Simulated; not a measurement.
Consider a 20-atom cell of (Sr,Ca)3SnO started in the antiperovskite structure, site fractions Sr 0.167, Ca 0.833, short-range order -0.05 among the nearest mixed sites of the first mixed sublattice (0 is random, a negative value favours unlike neighbours), space group Fmm2 at the end, an ordered arrangement that its symmetry holds. Its start:

```
CELL_PARAMETERS angstrom
      4.90138     4.92010     4.92010
     -4.90138     4.91779    -4.91779
     -4.90138     4.92010     4.92010
ATOMIC_POSITIONS crystal
  Sr 0.25080 0.25411 0.49669
  Ca 0.25054 0.74610 0.00444
  Ca 0.74932 0.24479 0.00453
  Ca 0.75000 0.75431 0.49570
  Ca 0.25441 0.50000 0.75441
  Ca 0.24938 0.00000 0.24060
  Ca 0.75441 0.50000 0.25441
  Ca 0.74060 0.00000 0.74939
  Ca 0.50453 0.75521 0.24932
  Ca 0.50444 0.25390 0.75054
  Sr 0.99669 0.74589 0.75080
  Ca 0.99570 0.24569 0.25000
  Sn 0.99790 0.50000 0.49790
  Sn 0.99824 0.00000 0.00328
  Sn 0.49790 0.50000 0.99790
  Sn 0.50328 0.00000 0.49824
  O  0.50929 0.50787 0.50142
  O  0.50034 0.00000 0.00034
  O  0.00142 0.49213 0.00929
  O  0.99083 0.00000 0.49083
```

Levels used, each named beside its values: PBE (plane waves to 420 eV, PAW); PBE with spin-orbit coupling (plane waves to 420 eV, PAW); HSE06 (plane waves to 420 eV, PAW). Geometries and values that name no level are of the first. Values not marked SOC have no spin–orbit coupling. Its k-point mesh 3×3×3, Fermi–Dirac width 0.01 eV. HSE06 ran on meshes of its own (2×2×2); its edges and gaps are taken over the mesh and over extra points off it, mostly where PBE has its edges.

Q: Predict the alloy's volume, bond lengths and gap.

A: 
- volume per atom = 23.57 Å³
- Ca–Sn bonds (within 1.22 times the sum of covalent radii) = 3.465 Å on average, from 3.400 to 3.563 (40)
- Ca–O bonds (within 1.22 times the sum of covalent radii) = 2.434 Å on average, from 2.377 to 2.471 (20)
- Sn–Sr bonds (within 1.22 times the sum of covalent radii) = 3.474 Å on average, from 3.447 to 3.501 (8)
- O–Sr bonds (within 1.22 times the sum of covalent radii) = 2.541 Å on average, from 2.534 to 2.548 (4)
- PBE gap over the mesh and listed points off it = closed or nearly so
- HSE06 gap (2×2×2 mesh and a few points off it, both edges at Γ) = 0.27 eV, an upper bound
- PBE+SOC gap as sampled, both edges at Γ = 0.18 eV, an upper bound: antiperovskites of this family can have a much smaller gap off Γ, between the points of so coarse a mesh
